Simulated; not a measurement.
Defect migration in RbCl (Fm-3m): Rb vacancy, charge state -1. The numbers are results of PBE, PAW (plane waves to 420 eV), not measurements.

64-site cell at the relaxed PBE lattice, the Γ point alone, smearing 0.01 eV, spin-restricted, no finite-size correction. No zero-point or tunnelling terms. The charge state is imposed; whether it is stable for some Fermi level was not computed. Forms of the defect that were not tried may lie lower.

Barriers: single points on a 2×2×2 k-point mesh shifted by half a step at the bands' geometries.

The only route run: a nearby Rb atom hops onto the vacant site; the atom moves 4.51 Å along (0.00, -0.48, -0.47) of the unit cell; the moving atom starts with neighbours 2 Cl at 3.28, Cl at 3.36, Cl at 3.37, Cl at 3.41, Cl at 3.43 Å and ends with 2 Cl at 3.28, 2 Cl at 3.37, 2 Cl at 3.43 Å. Its barrier is 0.64 eV. The saddle point's order was not checked, and it lies on a symmetry element of the cell, where a band can be held. The defect has 12 equivalent sites to jump to, 4.74 Å away. Attempt frequency: take 10 THz as a typical guess.

Estimate the defect's diffusion coefficient at 300 K, how far it wanders in 1 s, and how much an error of 0.1 eV in the barrier would matter.

kT = 0.0259 eV, so each jump happens at Γ = ν exp(−E/kT) = 1.0e13 × exp(−24.76) ≈ 1.8e+02 s⁻¹. For uncorrelated jumps in a cubic host D = z λ² Γ / 6 = 12 × (4.74e-8 cm)² × 1.8e+02 / 6 ≈ 8.1e-13 cm²/s. The root-mean-square distance is √(6Dt) ≈ 20 nm. An error of 0.1 eV changes D by a factor exp(0.1/kT) ≈ 48, and the distance by its square root. This is the isolated defect's own diffusivity; trapping, its concentration and zero-point motion are left out.
